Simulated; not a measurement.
Band offset of ZnS/CdS (11-20) on ZnS by the potential line-up, from a (11-20) superlattice of 7 layers of ZnS and 7 of CdS (both in the wurtzite type), in-plane lattice that of ZnS; the cell holds Zn14S28Cd14 (ZnS held in this type, which need not be the stable form). Offsets are the edge of CdS less that of ZnS.

Values marked by level come from PBE (plane waves to 420 eV, PAW); HSE06 (plane waves to 420 eV, PAW). Geometries and values that name no level are of the first. No spin–orbit coupling; PBE gaps are too small against experiment. Its k-point mesh 4×4×1, Fermi–Dirac width 0.01 eV. HSE06 ran on meshes of its own (3×3×1, 3×3×5); its edges and gaps are taken over the mesh and over extra points off it, mostly where PBE has its edges.

```
quantity (eV)                                          ZnS    CdS
---------------------------------------------------  -----  -----
valence edge over the bulk's mean potential (HSE06)  1.475  0.843
conduction edge over the same (HSE06)                4.767  2.953
```

In the superlattice the mean electrostatic potential energy in CdS lies +0.740 eV against that in ZnS (PBE).

Q: Work out the offsets and the type of alignment.

A: Valence: 0.843 − (1.475) + (+0.740) = +0.11 eV. Conduction: 2.953 − (4.767) + (+0.740) = -1.07 eV. The junction is type I (straddling).
